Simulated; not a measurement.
Start of a relaxation of Co(Si,Ge) alloy cell Co8Ge7Si (FeSi (B20) type start), prepared with a machine-learned potential:

```yaml
crystal:
  lattice:
    - [4.62072, 4.62127, 4.61967]
    - [-4.61883, 4.62016, -4.62045]
    - [-4.62392, -4.62205, 4.62365]
  atoms:
    - { symbol: Co, position: [0.50191, 0.38880, 0.24952] }
    - { symbol: Co, position: [0.51029, 0.88855, 0.75723] }
    - { symbol: Co, position: [0.99792, 0.89120, 0.24899] }
    - { symbol: Co, position: [0.99486, 0.38567, 0.74461] }
    - { symbol: Co, position: [0.60575, 0.36508, 0.61314] }
    - { symbol: Co, position: [0.61699, 0.85946, 0.10110] }
    - { symbol: Co, position: [0.10997, 0.86069, 0.61169] }
    - { symbol: Co, position: [0.10612, 0.35502, 0.10772] }
    - { symbol: Co, position: [0.74707, 0.75116, 0.65068] }
    - { symbol: Co, position: [0.75345, 0.24069, 0.13547] }
    - { symbol: Co, position: [0.25808, 0.26313, 0.64510] }
    - { symbol: Co, position: [0.24555, 0.74840, 0.13800] }
    - { symbol: Co, position: [0.14547, 0.50465, 0.50510] }
    - { symbol: Co, position: [0.13750, 0.00165, 0.00186] }
    - { symbol: Co, position: [0.63580, 0.99517, 0.49651] }
    - { symbol: Co, position: [0.63542, 0.50228, 0.99476] }
    - { symbol: Si, position: [0.50574, 0.59482, 0.75524] }
    - { symbol: Ge, position: [0.50130, 0.08410, 0.24899] }
    - { symbol: Ge, position: [0.99696, 0.08453, 0.74886] }
    - { symbol: Ge, position: [0.99655, 0.58443, 0.24936] }
    - { symbol: Ge, position: [0.41123, 0.66032, 0.41471] }
    - { symbol: Ge, position: [0.41545, 0.16411, 0.91376] }
    - { symbol: Ge, position: [0.91561, 0.16280, 0.40844] }
    - { symbol: Ge, position: [0.90754, 0.66491, 0.91392] }
    - { symbol: Ge, position: [0.25244, 0.25402, 0.33926] }
    - { symbol: Ge, position: [0.25276, 0.75039, 0.83832] }
    - { symbol: Ge, position: [0.74691, 0.74814, 0.33600] }
    - { symbol: Ge, position: [0.74819, 0.24513, 0.83372] }
    - { symbol: Ge, position: [0.83659, 0.50054, 0.50172] }
    - { symbol: Si, position: [0.84242, 0.99901, 0.99970] }
    - { symbol: Ge, position: [0.33467, 0.00038, 0.50075] }
    - { symbol: Ge, position: [0.33349, 0.50078, 0.99579] }
```

The numbers are results of PBE (plane waves to 420 eV, PAW), not measurements. Spin–orbit coupling is left out; the runs are not spin-polarised. Its k-point mesh 5×5×5, Fermi–Dirac width 0.05 eV.

Held fixed: nothing of the cell; free forces relaxed under 0.03 eV/Å.

### Question
What does it relax into, and how much energy is released?

### Answer
The energy falls by 0.118 eV, and the end has space group P1.

```yaml
crystal:
  lattice:
    - [4.60562, 4.60969, 4.60467]
    - [-4.60326, 4.60887, -4.60621]
    - [-4.61864, -4.61122, 4.61923]
  atoms:
    - { symbol: Co, position: [0.50144, 0.38680, 0.24973] }
    - { symbol: Co, position: [0.50685, 0.88440, 0.75477] }
    - { symbol: Co, position: [0.99848, 0.88934, 0.24963] }
    - { symbol: Co, position: [0.99734, 0.38503, 0.74688] }
    - { symbol: Co, position: [0.61025, 0.36644, 0.61563] }
    - { symbol: Co, position: [0.61600, 0.86086, 0.10571] }
    - { symbol: Co, position: [0.11349, 0.86406, 0.61413] }
    - { symbol: Co, position: [0.10988, 0.35899, 0.11051] }
    - { symbol: Co, position: [0.74761, 0.75034, 0.64357] }
    - { symbol: Co, position: [0.75238, 0.24401, 0.13400] }
    - { symbol: Co, position: [0.25640, 0.25960, 0.64098] }
    - { symbol: Co, position: [0.24779, 0.74923, 0.13552] }
    - { symbol: Co, position: [0.14201, 0.50265, 0.50326] }
    - { symbol: Co, position: [0.13209, 0.00112, 0.00160] }
    - { symbol: Co, position: [0.63489, 0.99788, 0.49738] }
    - { symbol: Co, position: [0.63522, 0.50175, 0.99668] }
    - { symbol: Si, position: [0.50442, 0.59330, 0.75336] }
    - { symbol: Ge, position: [0.50066, 0.08854, 0.24866] }
    - { symbol: Ge, position: [0.99818, 0.08903, 0.75097] }
    - { symbol: Ge, position: [0.99867, 0.58887, 0.24963] }
    - { symbol: Ge, position: [0.40869, 0.65837, 0.41142] }
    - { symbol: Ge, position: [0.41131, 0.16085, 0.91033] }
    - { symbol: Ge, position: [0.91171, 0.15957, 0.40760] }
    - { symbol: Ge, position: [0.90685, 0.66219, 0.91072] }
    - { symbol: Ge, position: [0.25046, 0.25198, 0.34084] }
    - { symbol: Ge, position: [0.25213, 0.74970, 0.84029] }
    - { symbol: Ge, position: [0.74858, 0.74942, 0.34041] }
    - { symbol: Ge, position: [0.74969, 0.24752, 0.83857] }
    - { symbol: Ge, position: [0.84020, 0.50025, 0.50153] }
    - { symbol: Si, position: [0.83888, 0.99670, 0.99808] }
    - { symbol: Ge, position: [0.33891, 0.00096, 0.49979] }
    - { symbol: Ge, position: [0.33851, 0.50029, 0.99782] }
```
